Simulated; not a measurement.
Model: beta-cristobalite SiO2(111) with single silanols, 2x2 cell, lowest Si atoms H-capped and held; cell 10.3 x 10.3 Å at 60°; in-plane lattice constant set by hand; about 7 Å thick over the host's atoms, 24 atoms held. Calculation: PBE-D3(BJ) (plane waves to 420 eV, PAW). Sampling: 1x1x1 k points. The slab states were run without spin polarisation. No spin-orbit coupling. Results hold for this slab, coverage and mesh. No zero-point or entropy terms are included. Each state was relaxed from one prepared geometry.

End state of this step: H2O attacks the fragment of HfCl4 (once exchanged) and HCl forms. Atoms near the product:

```
atom     x (Å)  y (Å)   z (Å)
------  ------  -----  ------
O(48)    4.812  8.530   9.168
O(50)    7.733  4.232   9.148
O(52)    2.436  4.068   9.203
H(53)    3.015  4.587   9.787
Hf(a0)   8.518  4.219  10.872
Cl(a2)   4.189  5.717  11.454
Cl(a3)  10.082  5.944  11.145
Cl(a4)   9.499  2.148  11.382
O(b0)    7.011  4.532  12.072
H(b1)    5.372  5.149  11.599
H(b2)    6.951  4.524  13.038
```

**Question.** What energy does it take to move HCl into the gas, one a cell, with the surface relaxed behind it, and what are its closest contacts before it leaves?

**Answer.** 0.29 eV. Its closest contacts to the rest of the cell: H(b1)...O(b0) 1.81 Å, H(b1)...H(b2) 2.23 Å, Cl(a2)...H(53) 2.33 Å.

The cristobalite slab is an idealised model of a hydroxylated silica surface, not a relaxed bulk phase.
